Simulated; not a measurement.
Output of an unnamed-code run (abridged):

```
WARN basis.ecutwfc = 420 eV, the default
Pseudopotentials: kind: paw
Pseudopotential: Pb, paw, valence charge 14
Pseudopotential: S, paw, valence charge 6
Crystal: 6 atoms, lattice volume = 141.982 Å³
Basis set: ecut = 420 eV, 2749 PW (Γ)
Bands: 32, of which v1, the nominal top of the filled ones, is band 26 counted from 1 (25 counted from 0)
Symmetry: 16 space group operations
Space group: I4/mcm (ITA 140), of the structure as read, at distance tolerance 5.2e-5 Å
k-points: 30 of 216
PAW frozen core: Pb, regenerated for the run's functional, and the local potential with it
PAW frozen core: S, regenerated for the run's functional, and the local potential with it
Initial density: superposition of atomic densities (chi_scale 0.1, normalization cell, long waves kept (reshape's long-wave potential 0.00 eV rms))
Initial wavefunctions: pseudopotential atomic-orbital guess
Eigensolver: davidson
Functional: x = slater, c = lda
SCF iter   1: F=—  HF=-26688.624038 eV  |F-HF|=—  |Δ(HF+E_count)|=         —  Δρ=3.19e-2  dr2=1.25e0  ethr=3.10e-3  ⟨swp⟩=9.1  Hψ=4923  notcnv=0
all-band conjugate gradients solve this SCF's bands
preconditioner: auto → Resta (q_TF=auto, 2.308 Å⁻¹)
SCF iter   2: F=—  HF=-26688.324440 eV  |F-HF|=—  |Δ(HF+E_count)|=   3.00e-1  Δρ=1.57e-2  dr2=2.60e-1  ethr=2.41e-3  ⟨swp⟩=1.1  Hψ=1204  notcnv=0  defer=11
SCF iter   3: F=—  HF=-26688.261463 eV  |F-HF|=—  |Δ(HF+E_count)|=   6.30e-2  Δρ=2.44e-3  dr2=6.86e-3  ethr=5.01e-4  ⟨swp⟩=2.1  Hψ=1332  notcnv=0  defer=25
SCF iter   4: F=—  HF=-26688.261952 eV  |F-HF|=—  |Δ(HF+E_count)|=   4.89e-4  Δρ=4.67e-4  dr2=1.94e-4  ethr=1.32e-5  ⟨swp⟩=2.6  Hψ=1248  notcnv=0  defer=25
SCF iter   5: F=—  HF=-26688.262010 eV  |F-HF|=—  |Δ(HF+E_count)|=   5.79e-5  Δρ=6.33e-5  dr2=5.95e-6  ethr=3.74e-7  ⟨swp⟩=2.2  Hψ=1368  notcnv=0  defer=25
SCF iter   6: F=—  HF=-26688.262009 eV  |F-HF|=—  |Δ(HF+E_count)|=   7.89e-7  Δρ=1.84e-5  dr2=4.10e-7  ethr=1.14e-8  ⟨swp⟩=2.1  Hψ=1712  notcnv=0  defer=25
SCF iter   7: F=-26688.262009 eV  HF=-26688.262009 eV  |F-HF|=2.92e-8  |Δ(HF+E_count)|=   4.99e-9  Δρ=3.81e-6  dr2=3.07e-8  ethr=1.92e-10  ⟨swp⟩=10.8  Hψ=5003  notcnv=0
SCF 1 converged in 7 iterations: F = -26688.262009 eV  dr2 = 3.07e-8
SCF converged after 7 iterations
Free energy (F): -26688.262009 eV
Harris-Foulkes:  -26688.262009 eV  (|F-HF|=2.92e-8)
Internal energy: -26688.260788 eV  (E = F + TS)
E sigma→0 (E₀):  -26688.261398 eV
Entropy (-TS):   -0.001221 eV (-0.204 meV/atom)
Fermi energy:    8.226883 eV
--- Per-component energies (eV) ---
  E_band       = -124.145951
  E_kinetic    = 1004.654782
  E_local      = -2641.806660  (includes V_loc(G=0)·N_el)
  E_nonlocal   = 761.176281
  E_hartree    = 968.118309
  E_xc         = -761.236936
  E_vxc        = -608.746533  (∫ρ·V_xc dr)
  E_paw        = -22480.746696  (= ΣΔE_a)
  E_vpaw       = -575.650804  (= ΣTr[D̂ρ^β])
  E_aug_tail   = -0.000014  (compensation charges beyond the density's cutoff)
  E_ewald      = -3538.877396
  E_core_change = 0.457543  (= ΣΔE_core)
  E_smearing   = -0.001221  (= −TS)
  E_closure    = -0.000000  (closes the sum)
  Σ components = -26688.262009   (vs F -26688.262009, Δ=0.00e0)
--- Forces (eV/Å), atoms counted from 1 ---
  atom   1  Pb    -0.00000000    -0.00000000     0.00000000
  atom   2  Pb    -0.00000000     0.00000000     0.00000000
  atom   3  S      0.16443712     0.16443712     0.00000000
  atom   4  S     -0.16443712    -0.16443712     0.00000000
  atom   5  S     -0.16443712     0.16443712    -0.00000000
  atom   6  S      0.16443712    -0.16443712    -0.00000000
  max |Σ_I F_I| component: 1.11e-16 eV/Å
--- Stress (GPa, compression-positive) ---
       -3.119561       0.000000      -0.000000
        0.000000      -3.119561       0.000000
        0.000000       0.000000      -3.461935
  P = ⅓ Tr σ = -3.2337 GPa (-32.337 kbar)
  The stress holds the Pulay correction. Without it, at fixed plane waves, as pw.x and ABINIT print it: P = -3.2713 GPa
--- Band table (eV; the first three rows and the last of 30) ---
  k-point 0: bands = ["-9.0135", "-8.9994", "-8.9994", "-8.9538", "-8.9159", "-8.8999", "-8.8999", "-8.8971", "-8.8779", "-8.8549", "-7.5790", "-6.5789", "-2.7943", "-2.7943", "-0.8814", "0.4925", "2.8639", "3.4727", "3.4727", "3.5045", "3.8733", [...]
  k-point 1: bands = ["-9.0139", "-9.0115", "-8.9889", "-8.9439", "-8.9124", "-8.9032", "-8.9014", "-8.8996", "-8.8854", "-8.8568", "-7.4757", "-6.6196", "-3.0419", "-2.8612", "-0.6745", "0.2942", "2.5407", "3.1045", "3.3337", "4.2082", "4.3963", [...]
  k-point 2: bands = ["-9.0403", "-9.0080", "-8.9669", "-8.9261", "-8.9106", "-8.9104", "-8.9041", "-8.9025", "-8.8987", "-8.8588", "-7.2364", "-6.6932", "-3.5920", "-2.9910", "-0.0776", "-0.0237", "2.5438", "2.7957", "3.1806", "3.4689", "4.8478", [...]
  k-point 29: bands = ["-8.9976", "-8.9750", "-8.9620", "-8.9620", "-8.9323", "-8.9115", "-8.9115", "-8.8890", "-8.8828", "-8.8761", "-7.1610", "-6.6805", "-3.1450", "-3.1450", "-1.0755", "-1.0203", "2.3348", "3.0331", "3.7194", "3.7194", "5.2092", [...]
```

The structure:

```
CELL_PARAMETERS angstrom
     -3.06881     3.06881     3.76905
      3.06881    -3.06881     3.76905
      3.06881     3.06881    -3.76905
ATOMIC_POSITIONS crystal
  Pb 0.75000 0.75000 0.00000
  Pb 0.25000 0.25000 0.00000
  S  0.11903 0.61903 0.73806
  S  0.88097 0.38097 0.26194
  S  0.61903 0.88097 0.50000
  S  0.38097 0.11903 0.50000
```

### Question
Reconstruct the input of this run.

### Answer
Other spellings and defaults could give the same log, and not every line can be read from it. The input that was run (DFT, LDA (PW92), plane waves, PAW files made with PBE):

Unnamed-code input:
```yaml
crystal:
  lattice:
    - [-3.068815, 3.068815, 3.769047]
    - [3.068815, -3.068815, 3.769047]
    - [3.068815, 3.068815, -3.769047]
  atoms:
    - { symbol: Pb, position: [0.750000, 0.750000, 0.000000] }
    - { symbol: Pb, position: [0.250000, 0.250000, 0.000000] }
    - { symbol: S, position: [0.119030, 0.619030, 0.738060] }
    - { symbol: S, position: [0.880970, 0.380970, 0.261940] }
    - { symbol: S, position: [0.619030, 0.880970, 0.500000] }
    - { symbol: S, position: [0.380970, 0.119030, 0.500000] }
kpoints:
  mp_grid:
    grid: [6, 6, 6]
hamiltonian:
  xc: lda
  pseudopotentials:
    paw: { folder: ./paw }
    kind: paw
scf:
  occupations:
    method: fermi_dirac
    width: 0.05
output:
  forces: true
  eigenvalues: true
  stress: true
```

The starting cell comes from a database of computed structures (which also holds hypothetical and non-ambient phases and stackings), without a prior relaxation at this level. Its lattice was rescaled by a random factor within 2.5 % of one. Spin-orbit coupling is off. With a pressure of about -3 GPa the cell is away from its equilibrium volume at this level. The unnamed code's pressure includes its estimate of the finite-basis (Pulay) stress. A gap is left out here, as mesh or smearing make it unsure.

The unnamed code is a quantum-chemistry and plane-wave program.
